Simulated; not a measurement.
Output of an unnamed-code run (abridged):

```
WARN dft: RAYON_NUM_THREADS=1 ignored (pool sized by the plan → 1); use --threads N
Pseudopotentials: kind: paw
Pseudopotential: Zn, paw, valence charge 12
Pseudopotential: Au, paw, valence charge 19
Crystal: 2 atoms, lattice volume = 30.975 Å³
Basis set: ecut = 420 eV, 619 PW (Γ), exchange–correlation on 48×48×48 points (8 copies of the dense FFT grid, shifted against one another)
Bands: 20, of which v1, the nominal top of the filled ones, is band 16 counted from 1 (15 counted from 0)
Symmetry: 8 space group operations
Space group: P4mm (ITA 99), of the structure as read, at distance tolerance 3.1e-5 Å
k-points: 126 of 1331 (time reversal used)
Initial density: superposition of atomic densities (neutral atoms: chi_scale 0, normalization atom), corrected by the library's trained network
Initial wavefunctions: pseudopotential atomic-orbital guess
Eigensolver: davidson
Functional: x = pbe(κ = 0.804, μ = 0.2195149727645171), c = pbe(β = 0.06672455060314922)
SCF iter   1: F=—  HF=-16468.762391 eV  |F-HF|=—  |Δ(HF+E_count)|=         —  Δρ=1.81e-3  dr2=9.56e-4  ethr=1.77e-3  ⟨swp⟩=5.1  Hψ=10523  notcnv=0
all-band conjugate gradients solve this SCF's bands
preconditioner: auto → none
SCF iter   2: F=—  HF=-16468.763302 eV  |F-HF|=—  |Δ(HF+E_count)|=   9.11e-4  Δρ=8.51e-4  dr2=1.49e-4  ethr=3.08e-6  ⟨swp⟩=2.2  Hψ=5064  notcnv=0
SCF iter   3: F=—  HF=-16468.763349 eV  |F-HF|=—  |Δ(HF+E_count)|=   4.67e-5  Δρ=2.76e-4  dr2=1.03e-5  ethr=4.82e-7  ⟨swp⟩=2.0  Hψ=3269  notcnv=0
SCF iter   4: F=—  HF=-16468.763348 eV  |F-HF|=—  |Δ(HF+E_count)|=   8.48e-7  Δρ=2.18e-4  dr2=9.67e-6  ethr=3.33e-8  ⟨swp⟩=2.0  Hψ=4069  notcnv=0
SCF iter   5: F=—  HF=-16468.763344 eV  |F-HF|=—  |Δ(HF+E_count)|=   3.41e-6  Δρ=2.33e-5  dr2=1.42e-7  ethr=3.12e-8  ⟨swp⟩=2.0  Hψ=3896  notcnv=0
SCF iter   6: F=-16468.763344 eV  HF=-16468.763344 eV  |F-HF|=2.64e-9  |Δ(HF+E_count)|=   7.93e-9  Δρ=6.56e-6  dr2=4.70e-9  ethr=3.23e-10  ⟨swp⟩=4.8  Hψ=9320  notcnv=0
SCF 1 converged in 6 iterations: F = -16468.763344 eV  dr2 = 4.70e-9
SCF converged after 6 iterations
Free energy (F): -16468.763344 eV
Harris-Foulkes:  -16468.763344 eV  (|F-HF|=2.64e-9)
Internal energy: -16468.748053 eV  (E = F + TS)
E sigma→0 (E₀):  -16468.755699 eV
Entropy (-TS):   -0.015291 eV (-7.645 meV/atom)
Fermi energy:    17.174113 eV
--- Per-component energies (eV) ---
  E_band       = -162.782609
  E_kinetic    = 736.690917
  E_local      = -3238.151643  (includes V_loc(G=0)·N_el)
  E_nonlocal   = 685.913607
  E_hartree    = 1369.191412
  E_xc         = -366.361589
  E_vxc        = -328.821525  (∫ρ·V_xc dr)
  E_paw        = -11533.419686  (= ΣΔE_a)
  E_vpaw       = -756.798914  (= ΣTr[D̂ρ^β])
  E_aug_tail   = 0.001008  (compensation charges beyond the density's cutoff)
  E_ewald      = -4122.612078
  E_smearing   = -0.015291  (= −TS)
  E_closure    = -0.000000  (closes the sum)
  Σ components = -16468.763344   (vs F -16468.763344, Δ=0.00e0)
--- Forces (eV/Å), atoms counted from 1 ---
  atom   1  Zn     0.00000000     0.00000000    -0.19368435
  atom   2  Au     0.00000000     0.00000000     0.19365590
  max |Σ_I F_I| component: 2.85e-5 eV/Å
--- Stress (GPa, compression-positive) ---
        5.858022       0.000000       0.000000
        0.000000       5.858022       0.000000
        0.000000       0.000000       5.740070
  P = ⅓ Tr σ = 5.8187 GPa (58.187 kbar)
  The stress holds the Pulay correction. Without it, at fixed plane waves, as pw.x and ABINIT print it: P = 5.7156 GPa
--- Band table (eV; the first three rows and the last of 126) ---
  k-point 0: bands = ["-88.9923", "-40.4127", "-40.4127", "-40.4118", "6.5189", "9.0463", "9.0510", "9.7559", "9.7591", "9.7591", "11.7448", "11.7514", "13.4535", "13.4535", "13.4559", "22.1962", "22.1962", "22.2095", "26.1406", "29.3129"]
  k-point 1: bands = ["-88.9922", "-40.4151", "-40.4124", "-40.4124", "6.6666", "9.0791", "9.0954", "9.7574", "9.7574", "9.7684", "11.7268", "11.7851", "13.3412", "13.3412", "13.4434", "21.1101", "22.4745", "22.4745", "26.7915", "29.1692"]
  k-point 2: bands = ["-88.9920", "-40.4241", "-40.4117", "-40.4117", "7.0985", "9.1711", "9.2129", "9.7539", "9.7539", "9.8022", "11.6570", "11.8923", "13.0588", "13.0588", "13.4093", "19.1640", "23.2545", "23.2545", "27.3773", "28.7677"]
  k-point 125: bands = ["-88.9893", "-40.4465", "-40.4465", "-40.4456", "9.4424", "9.4815", "9.4824", "10.0566", "10.0568", "10.7205", "10.8199", "10.8219", "14.0075", "14.0084", "18.6615", "19.2764", "20.8226", "20.8322", "21.7202", "23.4567"]
```

The structure:

```
CELL_PARAMETERS angstrom
      3.14055     0.00000     0.00000
      0.00000     3.14055     0.00000
      0.00000     0.00000     3.14055
ATOMIC_POSITIONS crystal
  Zn 0.50000 0.50000 0.51592
  Au 0.00000 0.00000 0.00000
```

### Question
Reconstruct the input of this run.

### Answer
Other spellings and defaults could give the same log, and not every line can be read from it. The input that was run (DFT, PBE, plane waves, default PAW files):

Unnamed-code input:
```yaml
crystal:
  lattice:
    - [3.140550, 0.000000, 0.000000]
    - [0.000000, 3.140550, 0.000000]
    - [0.000000, 0.000000, 3.140550]
  atoms:
    - { symbol: Zn, position: [0.500000, 0.500000, 0.515921] }
    - { symbol: Au, position: [0.000000, 0.000000, 0.000000] }
basis:
  ecutwfc: 420.0
kpoints:
  mp_grid:
    grid: [11, 11, 11]
hamiltonian:
  xc: pbe
  pseudopotentials:
    kind: paw
scf:
  occupations:
    method: fermi_dirac
    width: 0.1
output:
  forces: true
  eigenvalues: true
  stress: true
```

The starting cell has typed, rounded lattice constants, without a prior relaxation at this level. Its lattice was rescaled by up to half a per cent. One atom was moved a little off its site on purpose. Spin-orbit coupling is off. With a pressure of about 6 GPa the cell is away from its equilibrium volume at this level. The unnamed code's pressure includes its estimate of the finite-basis (Pulay) stress.

The unnamed code is a quantum-chemistry and plane-wave program.
